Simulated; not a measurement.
A 2x1 cell of the 1x1 (110) surface of zinc-blende GaAs (cut with top plane As + Ga), relaxed from a rattled start

The numbers are results of PBE (plane waves to 420 eV, PAW), not measurements.

Set-up: 20 atoms, 8.6 Å thick at the start (thin: gaps and levels are the slab's own); mesh 3x4x1; 0.01 eV smearing; dipole correction on; 8 atoms held, the rest relaxed; no symmetry held; no spin, no spin-orbit, no U.

- energy released by relaxation = 0.53 eV
- energy gained against the symmetric clean supercell = 0.000 eV
- cost = very roughly 4 core-minutes
